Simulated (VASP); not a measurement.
SrO: shear stress against shear

SrO (rock salt, Fm-3m, 16.915 Å³/atom and stress up to 0.08 GPa in the relaxed cell, cube axes along x, y and z) under an engineering shear γ in the xy plane. PBEsol in VASP (plane waves, PAW), 600 eV, 10×10×10 Γ-centred mesh, Gaussian smearing 0.05 eV; ions are relaxed, or left where forces stay under 0.02 eV/Å, within the symmetry of each cell. Stress is positive for a compressed cell.

Here s stands for strain and y for shear stress.

```
strain (%)  shear stress (GPa)
----------  ------------------
0.00                      0.00
0.50                     -0.27
1.00                     -0.55
1.50                     -0.82
3.00                         ?
```

Task: Using a straight line, estimate the missing y at s = 3.00 from the other rows, showing the fit.

Result: Means: s 0.75000, y -0.410. About the means, the sum of products is -0.68500 and the sum of squares of s is 1.2500; the slope is their ratio. Least squares gives y = 0.001 - 0.5480·s. Residuals (row less fit): -0.001, 0.003, -0.003, 0.001; standard error 0.003 (degrees of freedom: 2). The slope gives the elastic constant C44 = 54.8 ± 0.3 GPa (± standard error of the fit, which here comes from rounding the stresses to 0.01 GPa). At the withheld row, y = 0.001 - 0.5480 × 3.0 = -1.643 GPa. The calculation gives -1.646 GPa, which matches the prediction to within the rounding of the table. The row lies outside the fitted rows, so this is an extrapolation. The scatter of the fitted rows lies at the last printed digit.

Rows are the converged runs of the series near zero and its far end, less any whose ions stayed unrelaxed beside relaxed ones; series whose fitted rows scatter by over a few per cent of the range, as at a crossing or softening among them, aren't shown in this form. Most that stay on the fit to the last digits aren't either.
